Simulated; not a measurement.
Starting geometry of a relaxation of a model of amorphous Si24O48Cu2, as a machine-learned potential (CHGNet) left it. It is a model cell: composition and starting density were chosen by hand, and all elements were melted together.

```
CELL_PARAMETERS angstrom
     10.35593     0.00000     0.00000
      0.00000    10.35593     0.00000
      0.00000     0.00000    10.35593
ATOMIC_POSITIONS crystal
  Si 0.42559 0.76394 0.87529
  Si 0.28765 0.73073 0.32863
  Si 0.20416 0.94108 0.81517
  Si 0.39893 0.48897 0.22011
  Si 0.85132 0.37842 0.83842
  Si 0.87573 0.15681 0.56879
  Si 0.94201 0.91991 0.68238
  Si 0.60520 0.10616 0.55996
  Si 0.10451 0.45441 0.72266
  Si 0.69650 0.42394 0.26042
  Si 0.32433 0.50389 0.93365
  Si 0.50045 0.53927 0.71145
  Si 0.34150 0.15083 0.94437
  Si 0.81458 0.77060 0.45836
  Si 0.01178 0.84930 0.28140
  Si 0.88697 0.63783 0.70665
  Si 0.67386 0.36706 0.55196
  Si 0.10009 0.20077 0.09555
  Si 0.88346 0.37012 0.14039
  Si 0.28627 0.50122 0.49293
  Si 0.04778 0.97714 0.05647
  Si 0.53589 0.97123 0.05989
  Si 0.61690 0.16056 0.85511
  Si 0.54089 0.89756 0.36420
  O  0.89516 0.38527 0.98745
  O  0.81730 0.64962 0.56345
  O  0.81157 0.30316 0.59614
  O  0.37062 0.64318 0.22729
  O  0.00564 0.15764 0.48913
  O  0.55337 0.45882 0.20625
  O  0.39435 0.04190 0.04734
  O  0.25690 0.08932 0.82441
  O  0.89646 0.88206 0.53678
  O  0.23391 0.23738 0.02274
  O  0.51780 0.01476 0.46817
  O  0.16072 0.79271 0.25925
  O  0.09815 0.91262 0.70296
  O  0.33663 0.44613 0.08020
  O  0.68992 0.43807 0.41489
  O  0.90887 0.74154 0.33552
  O  0.47117 0.21953 0.88587
  O  0.95438 0.87765 0.13056
  O  0.39904 0.82997 0.37840
  O  0.64255 0.05800 0.97703
  O  0.81657 0.53176 0.80016
  O  0.44689 0.46700 0.83964
  O  0.02771 0.31245 0.17983
  O  0.74910 0.08829 0.49948
  O  0.13901 0.90091 0.95430
  O  0.89113 0.06681 0.70652
  O  0.99890 0.11845 0.99835
  O  0.18330 0.42346 0.58674
  O  0.98943 0.35106 0.75993
  O  0.75735 0.28572 0.19936
  O  0.33155 0.66131 0.94551
  O  0.62999 0.47217 0.65962
  O  0.40434 0.54255 0.58919
  O  0.82469 0.50558 0.20481
  O  0.56043 0.25688 0.54207
  O  0.72865 0.27336 0.84159
  O  0.87832 0.79185 0.76731
  O  0.33441 0.85672 0.78833
  O  0.13171 0.06106 0.17623
  O  0.52353 0.69247 0.76616
  O  0.66666 0.80928 0.41298
  O  0.51907 0.83321 0.98133
  O  0.22895 0.64051 0.44492
  O  0.19627 0.46297 0.85143
  O  0.60301 0.07819 0.71804
  O  0.03872 0.59852 0.69804
  O  0.56759 0.94322 0.21273
  O  0.33822 0.42825 0.35782
  Cu 0.68829 0.78637 0.77565
  Cu 0.05263 0.05773 0.35248
```

These are PBE, scalar-relativistic without spin-orbit coupling (plane waves to 420 eV, PAW) values and carry that method's errors. Sampling: the zone centre alone; Fermi-Dirac width 0.02 eV; no spin polarisation. The cell is held.

Neighbours within Si-Si 2.60 Å, Si-O 1.92 Å, Si-Cu 2.67 Å, O-O 1.58 Å, O-Cu 2.38 Å, Cu-Cu 2.90 Å count as bonded. Two cations that share two anions don't count as bonded, nor two that share one unless they lie closer than Si-Si 2.38 Å, Si-Cu 2.60 Å, Cu-Cu 2.82 Å.

### Question
What does the relaxation do?

### Answer
The energy falls by 15 meV/atom in 14 steps, and the largest force component goes from 1.46 to 0.030 eV/Å. The run converged. Stress components of up to 1.8 GPa stay. Mean coordination at one set of cut-offs (metal atoms count anions alone where O, N, F or Cl are present): Si 4.00 to 4.00, O 2.06 to 2.04, Cu 2.00 to 1.50.

### Question
Which 6 atoms move most, and how (Å, apart from the cell's own change and a common shift)?

### Answer

```
atom     dx     dy     dz
----  -----  -----  -----
Cu74  -0.13  -0.22   0.50
O29    0.06   0.35   0.03
O63    0.20   0.04  -0.25
O34   -0.03   0.06  -0.31
O33   -0.30   0.04   0.05
O48    0.08   0.22  -0.05
```
